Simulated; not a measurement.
Amorphous Nb₂₄O₆₀, 84 atoms at 4.10 g/cm³, one PBE-relaxed geometry, zone centre. Methods: PBE, scalar-relativistic without spin-orbit coupling; r2SCAN, scalar-relativistic without spin-orbit coupling. Plane waves to 420 eV (r2SCAN 500 eV). At PBE the levels at the filled edge of the gap are localised (band-tail or defect states). The higher rungs were started with moments on some atoms, which died out.

Preparation: random packing, a CHGNet melt and quench, and a DFT relaxation. O atoms were pushed apart under 1.9 Å during the dynamics, to hinder bonds among them. The hot cell started wider than the set density and was brought back towards it in steps. It is the lowest in DFT energy of 4 quenches. It is a model cell: composition and starting density were chosen by hand, and all elements were melted together. No dispersion term was used. A short ab initio anneal came between quench and relaxation. Its density started from a set value of 4.10 and ended at 4.10 g/cm³. The quench (nominally 84 K/ps over its main leg) was far faster than any real one, so the model tends to hold more defects than a real film. One small periodic cell is one sample of the glass; other quenches scatter about these values. The volume was held where the preparation left it and the shape relaxed, at a PBE pressure of 0.7 GPa. Stress components on the final sampling reach 0.8 GPa.

The relaxation ran on the zone centre alone. At PBE the level gap is 2.78 eV on a 2×2×2 Γ-centred mesh, and the spacing at the zone centre alone 2.88 eV.

### Question
What zone-centre spacing does r2SCAN give, roughly?

### Answer
3.26 eV (+0.37 eV against PBE).

The highest filled and the lowest empty state spread over these numbers of atoms (participation numbers): PBE: 10.8 and 14.4; r2SCAN: 10.3 and 13.5.
